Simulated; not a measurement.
Starting geometry of a relaxation of a model of amorphous Al28O43K2, as a machine-learned potential (CHGNet) left it. It is a model cell: composition and starting density were chosen by hand, and all elements were melted together.

```
CELL_PARAMETERS angstrom
      9.39704     0.00000     0.00000
      0.00000     9.39704     0.00000
      0.00000     0.00000     9.39704
ATOMIC_POSITIONS crystal
  Al 0.85230 0.11550 0.74962
  Al 0.07814 0.34325 0.85271
  Al 0.03744 0.05899 0.02937
  Al 0.70351 0.08545 0.23395
  Al 0.17980 0.82035 0.39362
  Al 0.02269 0.81897 0.64883
  Al 0.56673 0.08297 0.90170
  Al 0.52986 0.64601 0.80978
  Al 0.63439 0.36388 0.76831
  Al 0.85251 0.54432 0.73330
  Al 0.69847 0.56953 0.05875
  Al 0.89938 0.83396 0.19160
  Al 0.35570 0.09998 0.15648
  Al 0.83575 0.30718 0.48625
  Al 0.39126 0.58008 0.23532
  Al 0.30688 0.89023 0.81841
  Al 0.39847 0.36488 0.98944
  Al 0.03865 0.26714 0.24513
  Al 0.52237 0.82488 0.06915
  Al 0.82108 0.31423 0.02565
  Al 0.22634 0.81260 0.08684
  Al 0.39581 0.58953 0.51927
  Al 0.09922 0.10584 0.54476
  Al 0.56006 0.34055 0.28450
  Al 0.79923 0.84549 0.87932
  Al 0.04735 0.54715 0.15589
  Al 0.30452 0.33805 0.68542
  Al 0.06582 0.51739 0.51148
  O  0.21983 0.62474 0.11929
  O  0.96354 0.00272 0.63530
  O  0.91067 0.90997 0.01635
  O  0.52635 0.48375 0.91722
  O  0.55318 0.66531 0.16905
  O  0.66706 0.54089 0.69851
  O  0.70779 0.23757 0.37257
  O  0.07455 0.45002 0.31696
  O  0.16326 0.21755 0.67913
  O  0.50215 0.15199 0.26549
  O  0.48235 0.29894 0.68080
  O  0.50136 0.49062 0.39514
  O  0.02213 0.38410 0.05765
  O  0.04479 0.71561 0.48754
  O  0.78326 0.26403 0.66098
  O  0.87867 0.64645 0.15449
  O  0.62495 0.98730 0.06483
  O  0.21226 0.99034 0.45713
  O  0.66318 0.72995 0.93780
  O  0.44427 0.00387 0.78666
  O  0.37074 0.90803 0.16818
  O  0.87609 0.48777 0.51565
  O  0.08727 0.84427 0.22601
  O  0.99407 0.21212 0.42639
  O  0.39604 0.40131 0.17257
  O  0.88123 0.16773 0.15081
  O  0.81059 0.47824 0.91709
  O  0.32094 0.69488 0.37672
  O  0.17901 0.94582 0.95900
  O  0.77783 0.92371 0.30023
  O  0.41807 0.17836 0.99569
  O  0.39447 0.75988 0.93306
  O  0.68622 0.23374 0.90775
  O  0.97208 0.18124 0.88840
  O  0.88744 0.73687 0.75096
  O  0.72242 0.98960 0.79248
  O  0.25115 0.47776 0.56421
  O  0.46113 0.70338 0.64712
  O  0.19297 0.81546 0.70184
  O  0.02668 0.47509 0.72866
  O  0.69706 0.40244 0.15366
  O  0.16337 0.14590 0.16151
  O  0.25907 0.38913 0.86851
  K  0.50060 0.02458 0.52838
  K  0.70650 0.68991 0.44276
```

Calculation: PBE, scalar-relativistic without spin-orbit coupling (plane waves to 420 eV, PAW). Sampling: the zone centre alone; Fermi-Dirac width 0.02 eV; no spin polarisation. The cell may change its shape at fixed volume.

Bonds are counted up to Al-Al 2.66 Å, Al-O 2.36 Å, Al-K 3.56 Å, O-O 1.58 Å, O-K 3.23 Å, K-K 4.47 Å. Two cations that share two anions don't count as bonded, nor two that share one unless they lie closer than Al-Al 2.59 Å, Al-K 3.47 Å, K-K 4.34 Å.

What does the relaxation do?

The energy falls by 17 meV/atom in 13 steps, and the largest force component goes from 0.26 to 0.011 eV/Å. Self-consistency was reached. Stress components of up to 2.3 GPa stay. Mean coordination at one set of cut-offs (metal atoms count anions alone where O, N, F or Cl are present): Al 4.61 to 4.68, O 3.30 to 3.30, K 6.50 to 5.50.

Which 6 atoms move most, and how (Å, apart from the cell's own change and a common shift)?


```
atom     dx     dy     dz
----  -----  -----  -----
O68    0.11   0.01   0.44
Al16   0.13  -0.29  -0.18
K72   -0.12   0.34   0.00
O66   -0.15  -0.08   0.29
Al28   0.03   0.15  -0.27
O50    0.17  -0.03   0.25
```
